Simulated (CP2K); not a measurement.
Short convergence ladders for GaSb (R3m, 2 atoms in the cell)

```xyz
2
Lattice="4.3349 0.0000 0.0000 2.1675 3.7541 0.0000 2.1675 1.2514 3.5394" Properties=species:S:1:pos:R:3 pbc="T T T"
Ga     0.0408     0.0236     0.0167
Sb     2.1675     1.2514     0.8849
```

Base method: CP2K with PBEsol, GPW, DZVP-MOLOPT-SR-GTH basis, GTH-PBE potentials (GTH_POTENTIALS).

Base settings: CUTOFF = 600 Ry; REL_CUTOFF = 60 Ry; SMEAR/METHOD = FERMI_DIRAC; ELECTRONIC_TEMPERATURE = 232.09 K; KPOINTS/SCHEME = MONKHORST-PACK 3 3 3; XC_FUNCTIONAL = PBE:PBESOL; Ga/BASIS_SET = DZVP-MOLOPT-SR-GTH-q13; Ga/POTENTIAL = GTH-PBE-q13; Sb/BASIS_SET = DZVP-MOLOPT-SR-GTH-q5; Sb/POTENTIAL = GTH-PBE-q5.

Core times come from one kind of shared machine, to one figure; runs under 30 s give none.

**The k-point mesh at a smearing width of 0.02 eV**

Moved along: GAMMA_CENTERED.

Only quantities that move along the ladder and can be compared are tabulated.

| KPOINTS/SCHEME | free energy less the last step's (meV/atom) | pressure (GPa) | largest difference of a force vector from the last step's (eV/Å) |
|---|---|---|---|
| MONKHORST-PACK 4 4 4 | 104.83 | 1.74 | 0.039 |
| MONKHORST-PACK 7 7 7 | 7.80 | 1.01 | 0.006 |
| MONKHORST-PACK 8 8 8 | 3.73 | 0.99 | 0.003 |
| MONKHORST-PACK 12 12 12 | 0.00 | 0.96 | 0.000 |

Coarsest KPOINTS/SCHEME that holds the forces within 0.02 eV/Å of the last step, with all finer ones: MONKHORST-PACK 7 7 7; the step before is off by 0.039 eV/Å.

Coarsest KPOINTS/SCHEME that holds the free energy within 5 meV/atom: not settled: the last two steps still differ by 3.7 meV/atom, over half the tolerance, so the ladder does not show it.

Coarsest KPOINTS/SCHEME that holds the pressure within 0.5 GPa of the last step, with all finer ones: MONKHORST-PACK 7 7 7; the step before is off by 0.77 GPa.

**The width of Fermi-Dirac smearing**

In this ladder: KPOINTS/SCHEME = MONKHORST-PACK 5 5 5.

Narrow widths need finer meshes than wide ones, so the last steps can hold mesh noise.

Only quantities that move along the ladder and can be compared are tabulated; pressure and forces are left out, as mesh noise rules them at narrow widths.

```csv
ELECTRONIC_TEMPERATURE,free energy less the last step's (meV/atom),energy extrapolated to zero width less the last step's (meV/atom)
11604.5 K,-564.32,128.66
5802.26 K,-93.20,31.54
2320.9 K,-6.72,2.13
1160.45 K,0.00,0.00
```

Widest ELECTRONIC_TEMPERATURE that holds the free energy within 5 meV/atom: not settled: the last two steps still differ by 6.7 meV/atom, over half the tolerance, so the ladder does not show it.

Widest ELECTRONIC_TEMPERATURE that holds the energy extrapolated to zero width within 1 meV/atom: not settled: the last two steps still differ by 2.1 meV/atom, over half the tolerance, so the ladder does not show it.

**The width of cold smearing**

In this ladder: SMEAR/METHOD = MARZARI_VANDERBILT; ELECTRONIC_TEMPERATURE = default; KPOINTS/SCHEME = MONKHORST-PACK 5 5 5.

Narrow widths need finer meshes than wide ones, so the last steps can hold mesh noise.

Only quantities that move along the ladder and can be compared are tabulated; pressure and forces are left out, as mesh noise rules them at narrow widths.

| SIGMA | free energy less the last step's (meV/atom) | core time / last (rough) |
|---|---|---|
| 0.5 eV | 5.11 | 0.6 |
| 0.3 eV | 0.19 | 1 |
| 0.2 eV | -0.13 | 0.7 |
| 0.1 eV | 0.00 | 1 |

Widest SIGMA that holds the free energy within 0.5 meV/atom of the last step, with all finer ones: 0.3 eV; the step before is off by 5.1 meV/atom.

On the base run: the starting cell has typed, rounded lattice constants, without a prior relaxation at this level. Its lattice was rescaled by up to half a per cent. One atom was moved a little off its site on purpose. Values carry the incompleteness of an atom-centred basis. The potentials were made for another functional than the one used. The base run's pressure of about 3 GPa comes mostly from its coarse k-point mesh: the same cell gives 0.96 GPa at MONKHORST-PACK 12 12 12. The run gives no clean gap (levels at the Fermi energy touch, overlap or are partly filled at this smearing), which alone does not show that the compound is a metal. Without a gap this mesh is coarse (it stands for a supercell whose shortest vector is 13 Å).

Left out of this page: 3 runs of the series outside the window shown, repeating another row's setting, or not comparable; 1 run of the series unsound by tests on forces, stress, charge or solver warnings.
